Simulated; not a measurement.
Results of r²SCAN (PAW) for ZrSiO4 (I4₁/amd, No. 141).

Run with plane-wave cutoff 600 eV, 8×8×8 k mesh, scalar-relativistic PAW data made under PBE.

Computed at the level's own relaxed cell.

Elastic tensor (GPa, Voigt notation, ions relaxed):

```
  417.9    66.1   154.2     0.0     0.0     0.0
   66.1   417.9   154.2     0.0     0.0     0.0
  154.2   154.2   479.9     0.0     0.0     0.0
    0.0     0.0     0.0   109.8     0.0     0.0
    0.0     0.0     0.0     0.0   109.8     0.0
    0.0     0.0     0.0     0.0     0.0    49.0
```

Work out the Voigt, Reuss and Hill averages of the bulk and shear moduli, Young's modulus and Poisson's ratio from the printed constants.

K_V = [C11 + C22 + C33 + 2(C12 + C13 + C23)]/9 = [1315.7 + 2 × 374.5]/9 = 229.4 GPa. G_V = [1315.7 − 374.5 + 3 × 268.6]/15 = 116.5 GPa. From the compliances S = C⁻¹, K_R = 223.4 and G_R = 96.6 GPa. Hill means: K = 226.4, G = 106.5 GPa. E = 9KG/(3K + G) = 276 GPa, ν = (3K − 2G)/(6K + 2G) = 0.30, K/G = 2.13.

Computed values are for the static lattice.
